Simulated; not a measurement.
A constructed model of the (0001) surface of hcp Ru, (√3x√3)R30° surface alloy, Ga on one Ru site of the top plane (bottom of the slab: a bare face, its two planes held)

Method: PBE (plane waves to 420 eV, PAW).

Model: 18-atom slab, 10.7 Å thick at the start with caps and adatoms (thin: gaps and levels are the slab's own), 9x9x1 mesh, Fermi-Dirac 0.1 eV, dipole correction, 6 atoms held, the rest relaxed; start symmetry kept, larger cells not searched; no spin, no spin-orbit, no U. It is one candidate, not shown to be the stable structure of the face.

```json
{
  "work_function_of_the_top_face": "4.75 eV",
  "energy_released_by_relaxation": "0.17 eV",
  "cost": "very roughly 3 core-minutes"
}
```
